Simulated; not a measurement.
## Equilibrium volume per atom of ZnSiN₂ (Pna2₁, No. 33, 16 atoms in the cell; start mp-1020712) at several levels of theory

No measured value is used here.

Problem. Put these levels in order of the equilibrium volume per atom that they give for ZnSiN₂ (Pna2₁, No. 33, 16 atoms in the cell; start mp-1020712), smallest first: LDA, PBE, PBE-D3(BJ), r²SCAN-D4.

Solution. LDA (9.98 Å³/atom), r²SCAN-D4 (10.19 Å³/atom), PBE-D3(BJ) (10.31 Å³/atom), PBE (10.55 Å³/atom)

PBE-D3(BJ), PBE, r²SCAN-D4, LDA: the relaxation could not lower the start's symmetry, so the cell can be a saddle point above a distorted one. The program's density-functional and Hartree–Fock values are scalar-relativistic unless marked +SOC, with PAW data made under PBE.

A start named mp-… is a Materials Project structure, which need not be a measured phase.
